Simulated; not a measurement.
Start of a relaxation of (AlSb)6/(InAs)6 zinc blende (001) superlattice on AlSb:

```yaml
crystal:
  lattice:
    - [4.40354, 0.00000, 0.00000]
    - [0.00000, 4.40354, 0.00000]
    - [0.00000, 0.00000, 37.11558]
  atoms:
    - { symbol: Al, position: [0.00000, 0.00000, 0.00000] }
    - { symbol: Sb, position: [0.50000, 0.00000, 0.04190] }
    - { symbol: Al, position: [0.50000, 0.50000, 0.08379] }
    - { symbol: Sb, position: [0.00000, 0.50000, 0.12569] }
    - { symbol: Al, position: [0.00000, 0.00000, 0.16758] }
    - { symbol: Sb, position: [0.50000, 0.00000, 0.20948] }
    - { symbol: Al, position: [0.50000, 0.50000, 0.25137] }
    - { symbol: Sb, position: [0.00000, 0.50000, 0.29327] }
    - { symbol: Al, position: [0.00000, 0.00000, 0.33516] }
    - { symbol: Sb, position: [0.50000, 0.00000, 0.37706] }
    - { symbol: Al, position: [0.50000, 0.50000, 0.41895] }
    - { symbol: Sb, position: [0.00000, 0.50000, 0.46085] }
    - { symbol: In, position: [0.00000, 0.00000, 0.50252] }
    - { symbol: As, position: [0.50000, 0.00000, 0.54395] }
    - { symbol: In, position: [0.50000, 0.50000, 0.58539] }
    - { symbol: As, position: [0.00000, 0.50000, 0.62683] }
    - { symbol: In, position: [0.00000, 0.00000, 0.66827] }
    - { symbol: As, position: [0.50000, 0.00000, 0.70971] }
    - { symbol: In, position: [0.50000, 0.50000, 0.75114] }
    - { symbol: As, position: [0.00000, 0.50000, 0.79258] }
    - { symbol: In, position: [0.00000, 0.00000, 0.83402] }
    - { symbol: As, position: [0.50000, 0.00000, 0.87546] }
    - { symbol: In, position: [0.50000, 0.50000, 0.91690] }
    - { symbol: As, position: [0.00000, 0.50000, 0.95833] }
```

The numbers are results of PBE (plane waves to 420 eV, PAW), not measurements. Spin–orbit coupling is left out. Its k-point mesh 7×7×1, Fermi–Dirac width 0.01 eV.

Held fixed: cell quantities a, b, angles; free forces relaxed under 0.02 eV/Å.

Task: What does it relax into, and how much energy is released?

Result: The energy falls by 0.268 eV, and the end has space group Pmm2, which the start had and the run cannot lower.

```yaml
crystal:
  lattice:
    - [4.40354, 0.00000, 0.00000]
    - [0.00000, 4.40354, 0.00000]
    - [0.00000, 0.00000, 37.05007]
  atoms:
    - { symbol: Al, position: [0.00000, 0.00000, 0.99687] }
    - { symbol: Sb, position: [0.50000, 0.00000, 0.03866] }
    - { symbol: Al, position: [0.50000, 0.50000, 0.08052] }
    - { symbol: Sb, position: [0.00000, 0.50000, 0.12249] }
    - { symbol: Al, position: [0.00000, 0.00000, 0.16446] }
    - { symbol: Sb, position: [0.50000, 0.00000, 0.20640] }
    - { symbol: Al, position: [0.50000, 0.50000, 0.24838] }
    - { symbol: Sb, position: [0.00000, 0.50000, 0.29031] }
    - { symbol: Al, position: [0.00000, 0.00000, 0.33230] }
    - { symbol: Sb, position: [0.50000, 0.00000, 0.37424] }
    - { symbol: Al, position: [0.50000, 0.50000, 0.41632] }
    - { symbol: Sb, position: [0.00000, 0.50000, 0.45770] }
    - { symbol: In, position: [0.00000, 0.00000, 0.50552] }
    - { symbol: As, position: [0.50000, 0.00000, 0.54693] }
    - { symbol: In, position: [0.50000, 0.50000, 0.58847] }
    - { symbol: As, position: [0.00000, 0.50000, 0.62985] }
    - { symbol: In, position: [0.00000, 0.00000, 0.67131] }
    - { symbol: As, position: [0.50000, 0.00000, 0.71273] }
    - { symbol: In, position: [0.50000, 0.50000, 0.75416] }
    - { symbol: As, position: [0.00000, 0.50000, 0.79559] }
    - { symbol: In, position: [0.00000, 0.00000, 0.83699] }
    - { symbol: As, position: [0.50000, 0.00000, 0.87842] }
    - { symbol: In, position: [0.50000, 0.50000, 0.91978] }
    - { symbol: As, position: [0.00000, 0.50000, 0.96177] }
```
